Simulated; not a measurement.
System: ZnSnP₂ (I-42d, No. 122, 8 atoms in the cell; start mp-4175). Method: LDA (plane waves, PAW).

Settings: plane-wave cutoff 520 eV, 8×8×8 k mesh, Fermi–Dirac smearing 0.01 eV, scalar-relativistic PAW data made under PBE.

Cell (relaxed at this level):

```yaml
crystal:
  lattice:
    - [-2.78524, 2.78524, 5.59220]
    - [2.78524, -2.78524, 5.59220]
    - [2.78524, 2.78524, -5.59220]
  atoms:
    - { symbol: Zn, position: [0.75000, 0.25000, 0.50000] }
    - { symbol: Zn, position: [0.00000, 0.00000, 0.00000] }
    - { symbol: Sn, position: [0.25000, 0.75000, 0.50000] }
    - { symbol: Sn, position: [0.50000, 0.50000, 0.00000] }
    - { symbol: P, position: [0.37500, 0.34902, 0.47402] }
    - { symbol: P, position: [0.65098, 0.12500, 0.02598] }
    - { symbol: P, position: [0.87500, 0.90098, 0.52598] }
    - { symbol: P, position: [0.09902, 0.62500, 0.97402] }
```

Q: What does this level give for the band gap and bulk modulus B0?

A: 
band gap: 0.81 eV (on the SCF k mesh)
bulk modulus B0: 78.3 GPa

Note: the relaxation could not lower the start's symmetry, so the cell can be a saddle point above a distorted one; the bulk modulus is −V dP/dV from two relaxed cells at ±2 % in volume.

Spin–orbit coupling is not included.

Computed values are for the static lattice.

Computing time: around 7 core-minutes (rough).

A start named mp-… is a Materials Project structure, which need not be a measured phase.

The program is a code for electronic structure.
